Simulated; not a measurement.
CrIr3 in the Cu3Au type structure (space group Pm-3m, No. 221; ferromagnetic; a cell from a computed database, its experimental status unchecked)

```yaml
crystal:
  lattice:
    - [3.77681, 0.00000, 0.00000]
    - [0.00000, 3.77681, 0.00000]
    - [0.00000, 0.00000, 3.77681]
  atoms:
    - { symbol: Cr, position: [0.00000, 0.00000, 0.00000] }
    - { symbol: Ir, position: [0.00000, 0.50000, 0.50000] }
    - { symbol: Ir, position: [0.50000, 0.00000, 0.50000] }
    - { symbol: Ir, position: [0.50000, 0.50000, 0.00000] }
```

The values are results of PBEsol, PAW, 420 eV (no spin-orbit coupling), not measurements. k-mesh 12×12×12 (Γ-centred); smearing 0.05 eV (Fermi–Dirac).

```yaml
volume_per_atom: 13.47 Å³
density: 19.38 g/cm³
band_gap: zero
magnetic_state: ferromagnetic
total_energy: -9686.791 eV/atom (σ→0; compares only within this code and set-up)
```

The magnetic state is the one reached from the starting moments; the real material's order can differ, and small cells can't hold many antiferromagnetic ones. No phonon test of stability was made.
